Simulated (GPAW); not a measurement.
**Equation of state of rock-salt TiC (space group 225): energy against volume (GPAW, LDA)**

```
TiC
1.0
    0.00000     2.08080     2.08080
    2.08080     0.00000     2.08080
    2.08080     2.08080     0.00000
Ti C
1 1
Direct
  0.00000   0.00000   0.00000
  0.50000   0.50000   0.50000
```

Computed with LDA (Perdew-Wang 92), GPAW PAW datasets LDA (gpaw-data 1.0.1) (plane waves; GPAW). Settings: mode = pw; ecut = 1040 eV; xc = LDA; kpts = 24 24 24; mesh shift (steps) = 0 0 0; occupations.name = fermi-dirac; occupations.width = 0.05 eV; nbands = -10; convergence.density = 1e-05 e/electron; convergence.energy = 1e-05 eV/electron; symmetry.symmorphic = false; symmetry.tolerance = 0.0005; maxiter = 150. The cell above is the first row's. The rows scale it uniformly. In all rows fractional positions and the k mesh are held. E is the free energy at the stated smearing, counted from the lowest row.

| V (Å^3/atom) | E (meV/atom) |
|---|---|
| 9.009 | 51.67 |
| 9.205 | 26.01 |
| 9.401 | 9.42 |
| 9.597 | 1.01 |
| 9.793 | 0.00 |
| 9.989 | 5.68 |
| 10.184 | 17.41 |
| 10.380 | 34.61 |
| 10.576 | ? |

Fit E of the 8 rows that show it with the third-order Birch-Murnaghan form, a cubic in V^(-2/3). With u = V^(-2/3) - 0.220, the rows have u = 0.010966, 0.007676, 0.004500, 0.001433, -0.001531, -0.004398, -0.007159, -0.009847. Least squares gives E = -0.354 + 377.81·u + 398622·u² - 42059·u³. Residuals (row less fit): 0.001, -0.004, 0.006, 0.004, -0.002, -0.018, 0.023, -0.008; standard error 0.016 (degrees of freedom: 4). Its minimum lies at u = -0.000474, so V0 = (0.219526)^(-3/2) = 9.722. There d²E/du² = 797400 and d³E/du³ = -252400, so B0 = (4/9) × 9.722^(-7/3) × 797400 × 0.160218 = 281 GPa (the last factor turns the table's units into GPa), and B0' = 4 + (2/3) × 0.219526 × (-252400)/797400 = 4.0. The program's pressures in the fitted runs (not shown) pass through zero at V = 9.72, 0.06 % from this V0.

Task: Estimate the missing E (V = 10.576); what did the run itself give?

Result: u = -0.012452, so E = -0.354 + 377.81 × (-0.012452) + 398622 × (-0.012452)² - 42059 × (-0.012452)³ = 56.830 meV/atom. The calculation gives 56.75 meV/atom, 0.080 meV/atom below the prediction (0.1 % of the range of E in the table). The row lies outside the fitted rows, so this is an extrapolation. From the scatter of the fitted rows alone, a prediction at this place has a standard error of 0.039 meV/atom, so the miss is 2.1 times that.

Carrying the step between the two nearest rows on in a straight line would have given 51.81, off by 4.94; series whose last step already gives the withheld value aren't shown. The scan was laid around a cell of about the measured size, scaled by a guess for this functional. The runs keep the symmetry of the cell, so they don't test it for distortions. Spin polarisation is off. Cutoffs and mesh are single choices, not tested for convergence of this quantity. Series with a scatter that would blur these digits, or in which a gap closes, are not shown. Nor are scans whose minimum lies at an end fitted in this form.
